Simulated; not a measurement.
Response to strain in PbI2

Start from PbI2 in the CdI2 type structure (space group P-3m1, No. 164; a = 4.560 Å, c = 7.056 Å). Axes: x lies along a and z along c of the hexagonal cell.

Strains are applied to the cell and any free atomic positions relax; under biaxial strain the out-of-plane vector relaxes too.

Method: r2SCAN+rVV10/PAW, scalar-relativistic without spin-orbit coupling, earlier PAW set.

Computed cases, in order: biaxial strain −0.64 %, plane normal [001], relaxed out of plane; the unstrained base; biaxial strain +3.91 %, plane normal [001], relaxed out of plane; biaxial strain +4.47 %, plane normal [001], relaxed out of plane.

Question: Between which two neighbouring cases does the gap turn between direct and indirect?

Answer: Between the unstrained base (2.59 eV, direct at A) and biaxial strain +3.91 %, plane normal [001], relaxed out of plane (2.39 eV, indirect, H → A). The whole series: biaxial strain −0.64 %, plane normal [001], relaxed out of plane: 2.60 eV, direct at A; the unstrained base: 2.59 eV, direct at A; biaxial strain +3.91 %, plane normal [001], relaxed out of plane: 2.39 eV, indirect, H → A; biaxial strain +4.47 %, plane normal [001], relaxed out of plane: 2.35 eV, indirect, H → A.

Spin-orbit coupling, missing from the scalar runs, can matter with I and Pb. No phonon test of stability was made.
